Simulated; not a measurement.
Starting structure for the (100) surface of cubic CsPbCl3 (a phase of room or higher temperature, not the 0 K ground state) in its 1x1 cell (cut with top plane Cl + Cs, bottom plane 2 Cl + Pb), relaxed from an ideal cut (the real face may reconstruct), with unlike faces, outermost plane spacing 2.87 Å in the ideal cut.

```
CELL_PARAMETERS angstrom
      5.73000     0.00000     0.00000
      0.00000     5.73000     0.00000
      0.00000     0.00000    30.50000
ATOMIC_POSITIONS crystal
  Cl 0.00000 0.50000 0.26516
  Cl 0.50000 0.00000 0.26516
  Pb 0.50000 0.50000 0.26516
  Cl 0.50000 0.50000 0.35910
  Cs 0.00000 0.00000 0.35910
  Cl 0.00000 0.50000 0.45303
  Cl 0.50000 0.00000 0.45303
  Pb 0.50000 0.50000 0.45303
  Cl 0.50000 0.50000 0.54697
  Cs 0.00000 0.00000 0.54697
  Cl 0.00000 0.50000 0.64090
  Cl 0.50000 0.00000 0.64090
  Pb 0.50000 0.50000 0.64090
  Cl 0.50000 0.50000 0.73484
  Cs 0.00000 0.00000 0.73484
```

Level of theory: PBE (plane waves to 420 eV, PAW).

Slab: 15 atoms, Cl9Cs3Pb3, 14.3 Å thick at the start; k 5x5x1, smearing 0.025 eV, dipole-corrected; all atoms relaxed; held to the start's symmetry, so lower structures may exist; no spin, no spin-orbit, no U.

### Question
Which atoms move most when this structure relaxes, how far, and what energy is gained?

### Answer
the energy falls by 0.28 eV. Moves over a fifth of the largest (Å, atoms counted from 1):

```
atom    Δx    Δy     Δz
----  ----  ----  -----
Cs15  0.00  0.00  -0.53
Cs5   0.00  0.00  -0.30
Cl1   0.00  0.00   0.29
Cl2   0.00  0.00   0.29
Cs10  0.00  0.00  -0.28
Pb13  0.00  0.00   0.13
Cl6   0.00  0.00   0.11
Cl7   0.00  0.00   0.11
```

Path of the relaxation:

| step | E − E_final (eV) | largest force component (eV/Å) |
|---|---|---|
| 1 | 0.283 | 0.428 |
| 2 | 0.152 | 0.275 |
| 3 | 0.054 | 0.241 |
| 4 | 0.012 | 0.121 |
| 5 | 0.003 | 0.041 |
| 6 | 0.000 | 0.022 |
| 7 | 0.000 | 0.015 |
